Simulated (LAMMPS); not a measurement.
Simulation of a melt made from Zr (hcp), 4032 atoms, at 1170 K and 0 GPa, brought to that temperature within a few picoseconds.

Level of theory: classical MD, pair style eam/fs, file Zr_mm.eam.fs (LAMMPS).

```
Property                                                                                                                                   Result
--------------------------------------------------------------  ---------------------------------------------------------------------------------
state found                                                                                                                                liquid
density                                                                                                                     6.2229 ± 0.0004 g/cm³
volume per atom                                                                                                            24.343 ± 0.002 Å³/atom
enthalpy per atom                                                                                                        -6.1637 ± 0.0004 eV/atom
first peak of g(r)                                                                                                             3.07 Å, height 3.0
coordination number                                                                                                      11.7 (counted to 4.02 Å)
most common Zr-Zr-Zr angle                                      at the 3° bin centred on 55.5°, after smoothing over three bins (mean of all 96°)
self-diffusion coefficient of Zr (not corrected for cell size)                                                        (2.00 ± 0.01) × 10^-5 cm²/s
mean frequency of the vibrational (phonon) density of states                                                                              3.1 THz
cost                                                                                                                      roughly 16 core-minutes
```

Potential: file Zr_mm.eam.fs of the LAMMPS distribution; its header cites Mendelev and  Ackland, Phil Mag Lett 87, 349-359 (2007).

Caution: this liquid lies under the melting point of about 1370 K that EAM-type Zr_mm.eam.fs gives, so it is undercooled.

States go by the mean squared displacement: a species diffuses where it passes 1.5 Å², still rises and gives D over 1e-6 cm²/s; a crystal has left its structure where atoms lie 0.35 Å off their sites on average or a cubic box changes its shape by 3 %, or the axial ratios of another lie 8 % off the starting cell's, which the potential's own relaxation can also do.

Errors of D are the spread over four groups of atoms in one short run; a floor of about 5 %, a picked value, is safer.

Errors shown are sampling errors alone.

```tsv
frequency (THz)	vibrational (phonon) density of states (1/THz)
0.04350	0.0811
0.2170	0.0866
0.3905	0.0980
0.5645	0.1124
0.7375	0.1271
0.9115	0.1400
1.085	0.1511
1.259	0.1613
1.433	0.1709
1.606	0.1789
1.780	0.1849
1.954	0.1899
2.127	0.1942
2.300	0.1970
2.474	0.1980
2.647	0.1982
2.822	0.1981
2.994	0.1970
3.168	0.1951
3.342	0.1947
3.516	0.1973
3.689	0.2010
3.862	0.2025
4.037	0.2016
4.210	0.2016
4.383	0.2027
4.558	0.2003
4.731	0.1913
4.905	0.1763
5.079	0.1565
5.252	0.1322
5.425	0.1054
5.599	0.0801
5.772	0.0593
5.947	0.0439
6.120	0.0329
6.293	0.0254
6.467	0.0200
6.641	0.0159
6.814	0.0128
6.987	0.0105
7.162	0.0087
7.335	0.0072
7.508	0.0060
7.683	0.0051
7.856	0.0043
8.030	0.0037
8.204	0.0032
8.377	0.0027
8.550	0.0023
```
